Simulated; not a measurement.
Base system: C in the diamond structure (space group Fd-3m, No. 227).

```
CELL_PARAMETERS angstrom
      0.00000     1.78014     1.78014
      1.78014     0.00000     1.78014
      1.78014     1.78014     0.00000
ATOMIC_POSITIONS crystal
  C  0.00000 0.00000 0.00000
  C  0.25000 0.25000 0.25000
```

Cartesian axes are those of the cell as printed.

Level of theory: plane-wave PAW DFT at the r2SCAN level (unnamed code 500 eV), no SOC.

For the base:

| Item | Value |
|---|---|
| Valley order | a point along ⟨100⟩, about 1.3 Å⁻¹ from Γ 4.36 eV |

Perturbation: tensile biaxial strain of 1.25 % in the plane normal to [111], as in epitaxy on a mismatched substrate; the out-of-plane cell vector and the atoms relax.

Question: How does this affect the in-plane stress and valley order?

Answer: The mean in-plane stress (compression positive) is -15.2 GPa; the valley order (the lowest conduction-band minima on the path, energy above the VBM, named in the base's zone) goes from a point along ⟨100⟩, about 1.3 Å⁻¹ from Γ 4.36 eV to a point along ⟨100⟩, about 1.3 Å⁻¹ from Γ 4.30 eV. The six ⟨100⟩ valleys stay equivalent, since the three cube axes make the same angle with [111].

The levels and masses belong to the bands next to the band gap. No phonon test of stability was made.
